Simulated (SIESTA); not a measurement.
Input and output of a self-consistent single point for Te (P1, 3 atoms in the cell) (SIESTA).

Method: LDA PW92, numerical atomic orbitals DZP, PseudoDojo LDA standard norm-conserving potentials (rewritten from UPF to PSML) run with SIESTA.

The change in words: 1 x 1 x 1 supercell, one Te atom moved by 0.02 angstrom along z. Reference geometry:
```
Te
1.0
    2.21885    -3.84316     0.00000
    2.21885     3.84316     0.00000
    0.00000     0.00000     5.90035
Te
3
Direct
  0.00000   0.26300   0.66667
  0.73700   0.73700   0.00000
  0.26300   0.00000   0.33333
```

Reference input (self-consistent single point, DFT, LDA PW92, numerical atomic orbitals DZP, PseudoDojo LDA standard norm-conserving potentials (rewritten from UPF to PSML)): XC.functional = LDA; XC.authors = PW92; potentials = PseudoDojo LDA standard; PAO.BasisSize = DZP; PAO.EnergyShift = 0.01 Ry; MeshCutoff = 350 Ry; kgrid.MonkhorstPack = 7 7 4; OccupationFunction = FD; ElectronicTemperature = 232.09 K; MaxSCFIterations = 150; SCF.Mixer.Method = Pulay; SCF.Mixer.Weight = 0.25. This run's input differs from it in these lines:

```diff
@@ -17,5 +17,5 @@
 %block AtomicCoordinatesAndAtomicSpecies
-     1.102763947    1.910043218    7.433363730  1
+     1.102763947    1.910043218    7.433367410  1
      6.180509728   -0.000000000    0.000000000  1
-     1.102763947   -1.910043218    3.716681809  1
+     1.102763947   -1.910043218    3.754476784  1
 %endblock AtomicCoordinatesAndAtomicSpecies
```

Output (repeated stretches shortened):

```
        iscf     Eharris(eV)        E_KS(eV)     FreeEng(eV)     dDmax    Ef(eV) dHmax(eV)
   scf:    1    -8533.853145    -8531.587688    -8531.587688  0.523717 -2.982747  3.026835
   scf:    2    -8532.020005    -8531.814700    -8531.814700  0.056814 -3.123907  1.949598
   scf:    3    -8532.029625    -8531.946645    -8531.946645  0.087085 -3.372884  0.176256
   scf:    4    -8531.951994    -8531.949523    -8531.949523  0.004996 -3.386095  0.057053
   scf:    5    -8531.950709    -8531.950262    -8531.950262  0.002604 -3.388470  0.008660
   scf:    6    -8531.950302    -8531.950284    -8531.950284  0.000871 -3.385560  0.000894
   scf:    7    -8531.950284    -8531.950284    -8531.950284  0.000098 -3.385388  0.000213
SCF Convergence by DM+H criterion
max |DM_out - DM_in|         :     0.0000977496
max |H_out - H_in|      (eV) :     0.0002132035
SCF cycle converged after 7 iterations

Using DM_out to compute the final energy and forces

siesta: E_KS(eV) =            -8531.9503

siesta: E_KS - E_eggbox =     -8531.9503

siesta: Atomic forces (eV/Ang):
     1    0.503035    0.912972    0.079349
     2   -0.972520   -0.019244    0.075403
     3    0.469757   -0.892758   -0.152871
   Tot    0.000272    0.000969    0.001880
   Max    0.972520
   Res    0.585545    sqrt( Sum f_i^2 / 3N )
   Max    0.972520    constrained

Stress tensor Voigt[x,y,z,yz,xz,xy] (kbar):        6.39        3.81      -25.28       -2.51        1.46       -0.73
(Free)E + p*V (eV/cell)    -8531.6347
Target enthalpy (eV/cell)    -8531.9503

   [... lines left out ...]
siesta: FreeEng =     -8531.950284
siesta: Cell volume =        100.629263 Ang**3
siesta:           5.02535629          9.18404852  kBar
   [... lines left out ...]

              0.129   0.063
   3 16.000   1.779   0.075   1.129   0.978   1.289   0.108   0.147   0.093
              2.003   2.006   2.003   2.006   2.003   0.062   0.120   0.044

              0.097   0.057

mulliken: Qtot =       48.000

Mulliken Atomic Populations:
Atom #   charge [q] valence [e]  Species
     1     0.001410   15.998590  Te
     2    -0.001482   16.001482  Te
     3     0.000072   15.999928  Te
 Total    -0.000000
```

The run converged in 7 iterations. Against the reference run the free energy stays essentially unchanged (within 1 meV/atom), the pressure stays at 0.50 GPa, the largest force goes from 1.006 to 1.045 eV/Å and the gap on the mesh goes from 0.650 to 0.612 eV. The 7 x 7 x 4 mesh misses the H point, near which trigonal tellurium has its band edges, so both gaps are too large for this level, and their change need not be that of the true gap.

The starting cell has typed, rounded lattice constants, without a prior relaxation at this level. Its lattice was rescaled by up to half a per cent. For this run, on top of that: 1 x 1 x 1 supercell, one Te atom moved by 0.02 angstrom along z. Spin-orbit coupling is off. Values carry the incompleteness of an atom-centred basis. Forces in this geometry exceed 1 eV/Å.
